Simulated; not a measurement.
## How a calculation on NiF₂ (I4_1/amd, 6 atoms in the cell) responds to its settings

```
CELL_PARAMETERS angstrom
     -1.85195     1.85195     4.65508
      1.85195    -1.85195     4.65508
      1.85195     1.85195    -4.65508
ATOMIC_POSITIONS crystal
  Ni 0.50000 0.50000 0.00000
  Ni 0.25000 0.75000 0.50000
  F  0.29190 0.29190 0.00000
  F  0.04190 0.54190 0.50000
  F  0.45810 0.95810 0.50000
  F  0.70810 0.70810 0.00000
```
Moments meant for the start (each program seeds them in its own way; μB, in the order of the atoms Ni Ni F F F F): 2.0 2.0 0.0 0.0 0.0 0.0.

Base run A: LDA (PW92)+U, default PAW files made with PBE, self-consistent single point.

Its settings: basis.ecutwfc = 420 eV; kpoints.mp_grid.grid = 10 10 10; hamiltonian.xc = lda; hamiltonian.pseudopotentials = {kind: paw} (the program's default PAW files); hamiltonian.hubbard.sites = [{species: Ni, l: d, u_eff: 6.2}] eV; magnetization.spin_polarized = true; scf.occupations.method = methfessel_paxton; scf.occupations.width = 0.2 eV.

The starting cell was generated: these elements placed on a structure prototype, without a prior relaxation; it need not be a known phase or ordering of this composition. Its lattice was rescaled by a random factor within 2.5 % of one. The magnetic order is the one reached from the typed start; others were not searched systematically. With U or open f shells several self-consistent states can exist. The program warned that, by what it read of turns of the moments, another magnetic order lies lower. In the base run, with a pressure of about 19 GPa the cell is away from its equilibrium volume at this level. The program's pressure includes its estimate of the finite-basis (Pulay) stress.

These are the values that this program gave, and no reference: magnets with a U can end in a higher state.

Run A gave: pressure (GPa) 18.79; largest force (eV/Å) 0.679; size of the net moment (μB/atom) 0.67; k-points 102.

Runs:
- B: kpoints.mp_grid.grid: 10 10 10 → 6 6 6; hamiltonian.xc: lda → pbe; hamiltonian.hubbard.sites: [{species: Ni, l: d, u_eff: 6.2}] eV → default [PBE]
- C: kpoints.mp_grid.grid: 10 10 10 → 7 7 7; hamiltonian.xc: lda → pbe; hamiltonian.hubbard.sites: [{species: Ni, l: d, u_eff: 6.2}] eV → default [PBE]
- D: kpoints.mp_grid.grid: 10 10 10 → 8 8 8; hamiltonian.xc: lda → pbe; hamiltonian.hubbard.sites: [{species: Ni, l: d, u_eff: 6.2}] eV → default [PBE]

Problem. What does run D change against A?

Solution. The pressure goes from 18.79 to 30.11 GPa, the largest force goes from 0.679 to 0.883 eV/Å and the size of the net moment stays at 0.67 μB/atom.

Problem. What does run C change against A?

Solution. The pressure goes from 18.79 to 30.11 GPa, the largest force goes from 0.679 to 0.883 eV/Å and the size of the net moment stays at 0.67 μB/atom.

Problem. What does run B change against A?

Solution. The pressure goes from 18.79 to 30.11 GPa, the largest force goes from 0.679 to 0.883 eV/Å and the size of the net moment stays at 0.67 μB/atom.

```
run  pressure (GPa)  largest force (eV/Å)  size of the net moment (μB/atom)  k-points
---  --------------  --------------------  --------------------------------  --------
A             18.79                 0.679                              0.67       102
B             30.11                 0.883                              0.67        30
C             30.11                 0.883                              0.67        40
D             30.11                 0.883                              0.67        59
```

Keys are those of the program.
